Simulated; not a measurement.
The parent structure is GeSe in the GeS type structure (space group Pnma, No. 62; a = 10.520 Å, b = 3.824 Å, c = 4.143 Å; layered, stacked along the Cartesian x axis).

Computed with PBEsol-D3(BJ) (plane waves to 420 eV, PAW, no spin-orbit coupling).

For the base:

| Quantity | Result |
|---|---|
| Volume per atom | 20.83 Å³ |

It is then changed as follows: the double layers are split into their single sheets of one Ge and one Se, and these are restacked (one sheet a cell, next sheet shifted by [0, 1/2], start Pm; a/√3 is a third of the long diagonal of a hexagonal layer's cell, and shifts in brackets are in units of the in-plane vectors) and relaxed. The sheets bond to each other on relaxing: the result is no longer layered but a hypothetical metallic crystal of the WC type (P-6m2), with six Se around each Ge.

Starting cell:

```
GeSe
1.0
    0.00000    -2.07144    -2.72774
    0.00000    -2.07144     2.72774
   -3.82370     0.00000     0.00000
Ge Se
1 1
Direct
  0.09745   0.09745   0.25000
  0.45618   0.55946   0.75000
```

### Question
Estimate the effect on the volume per atom.

### Answer
The volume per atom falls by 0.27 Å³, from 20.83 Å³ to 20.56 Å³.

### Question
How does this affect the energy relative to the base?

### Answer
The energy goes up by 0.15 eV/atom (to 0.01 eV only: unlike meshes or grids).

Whether these cells are dynamically stable was not tested. All final runs are without spin polarisation. The program warned that a D3 coordination switch lies within reach, so dispersion energies are less smooth here.

The program is a code for electronic structure.
